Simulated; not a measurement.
Start of a relaxation of (Sn)7/(MgTe)7 zinc blende (110) superlattice on Sn (MgTe held in this type, which need not be the stable form) (the substrate's cell is 0.1 % off cubic on its mesh, so the two in-plane strains differ):

```
CELL_PARAMETERS angstrom
      4.71039     0.00000     0.00000
      0.00000     6.65201     0.00000
      0.00000     0.00000    32.38271
ATOMIC_POSITIONS crystal
  Sn 0.00000 0.00000 0.00000
  Sn 0.50000 0.25000 0.00000
  Sn 0.50000 0.50000 0.07273
  Sn 0.00000 0.75000 0.07273
  Sn 0.00000 0.00000 0.14546
  Sn 0.50000 0.25000 0.14546
  Sn 0.50000 0.50000 0.21819
  Sn 0.00000 0.75000 0.21819
  Sn 0.00000 0.00000 0.29092
  Sn 0.50000 0.25000 0.29092
  Sn 0.50000 0.50000 0.36365
  Sn 0.00000 0.75000 0.36365
  Sn 0.00000 0.00000 0.43638
  Sn 0.50000 0.25000 0.43638
  Mg 0.50000 0.50000 0.50781
  Te 0.00000 0.75000 0.50781
  Mg 0.00000 0.00000 0.57794
  Te 0.50000 0.25000 0.57794
  Mg 0.50000 0.50000 0.64806
  Te 0.00000 0.75000 0.64806
  Mg 0.00000 0.00000 0.71819
  Te 0.50000 0.25000 0.71819
  Mg 0.50000 0.50000 0.78832
  Te 0.00000 0.75000 0.78832
  Mg 0.00000 0.00000 0.85844
  Te 0.50000 0.25000 0.85844
  Mg 0.50000 0.50000 0.92857
  Te 0.00000 0.75000 0.92857
```

The numbers are results of PBE (plane waves to 420 eV, PAW), not measurements. No spin–orbit coupling. Its k-point mesh 7×5×1, Fermi–Dirac width 0.01 eV.

Held fixed: cell quantities a, b, angles; free forces relaxed under 0.02 eV/Å.

Problem. What does it relax into, and how much energy is released?

Solution. The energy falls by 0.289 eV, and the end has space group Pmm2, which the start had and the run cannot lower.

```
CELL_PARAMETERS angstrom
      4.71039     0.00000     0.00000
      0.00000     6.65201     0.00000
      0.00000     0.00000    32.38844
ATOMIC_POSITIONS crystal
  Sn 0.00000 0.00223 0.00582
  Sn 0.50000 0.24836 0.99569
  Sn 0.50000 0.46647 0.07228
  Sn 0.00000 0.71743 0.07329
  Sn 0.00000 0.97345 0.14530
  Sn 0.50000 0.22420 0.14571
  Sn 0.50000 0.47375 0.21819
  Sn 0.00000 0.72439 0.21819
  Sn 0.00000 0.97345 0.29108
  Sn 0.50000 0.22420 0.29067
  Sn 0.50000 0.46647 0.36410
  Sn 0.00000 0.71743 0.36309
  Sn 0.00000 0.00223 0.43056
  Sn 0.50000 0.24836 0.44069
  Mg 0.50000 0.51896 0.50872
  Te 0.00000 0.76568 0.50819
  Mg 0.00000 0.02742 0.57815
  Te 0.50000 0.26791 0.57955
  Mg 0.50000 0.52486 0.64880
  Te 0.00000 0.76849 0.64796
  Mg 0.00000 0.02378 0.71819
  Te 0.50000 0.26715 0.71819
  Mg 0.50000 0.52486 0.78758
  Te 0.00000 0.76849 0.78842
  Mg 0.00000 0.02742 0.85823
  Te 0.50000 0.26791 0.85683
  Mg 0.50000 0.51896 0.92766
  Te 0.00000 0.76568 0.92819
```
